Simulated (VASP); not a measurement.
PbF2: stress against strain

PbF2 (fluorite, Fm-3m, 17.947 Å³/atom and stress up to 0.02 GPa in the relaxed cell, cube axes along x, y and z) under a strain ε along a cube axis (axis z), the other axes held. PBE in VASP (plane waves, PAW), 600 eV, 10×10×10 Γ-centred mesh, Gaussian smearing 0.05 eV; ions are relaxed, or left where forces stay under 0.02 eV/Å, within the symmetry of each cell. Stress is positive for a compressed cell.

Here s stands for strain and y for stress zz.

```csv
strain (%),stress zz (GPa)
-3.00,?
-1.50,1.57
-1.00,1.03
-0.50,0.50
0.00,-0.02
0.50,-0.53
1.00,-1.04
1.50,-1.54
```

Taking a straight line for y over the 7 complete rows: Means: s 0, y -0.004. About the means, the sum of products is -7.2500 and the sum of squares of s is 7.0000; the slope is their ratio. Least squares gives y = -0.004 - 1.0357·s. Residuals (row less fit): 0.020, -0.002, -0.014, -0.016, -0.008, 0.000, 0.018; standard error 0.016 (degrees of freedom: 5). The slope gives the elastic constant C11 = 103.6 ± 0.6 GPa (± standard error of the fit, which holds the terms cut off).

Question: Estimate the missing y (s = -3.00); what did the run itself give?

Answer: y = -0.004 - 1.0357 × (-3.0) = 3.103 GPa. The calculation gives 3.23 GPa, 0.127 GPa above the prediction (2.7 % of the range of y in the table). The row lies outside the fitted rows, so this is an extrapolation. From the scatter of the fitted rows alone, a prediction at this place has a standard error of 0.025 GPa, so the miss is 5.1 times that.

A polynomial of degree 2 through the 12 other runs of the series gives 3.23 there, so most of the miss is curvature that the fit leaves out. Spin-orbit coupling is left out, which can shift these values for the heavy elements here. PbF2 is here the β form. Rows are the converged runs of the series near zero and its far end, less any whose ions stayed unrelaxed beside relaxed ones; series whose fitted rows scatter by over a few per cent of the range, as at a crossing or softening among them, aren't shown in this form. Most that stay on the fit to the last digits aren't either.
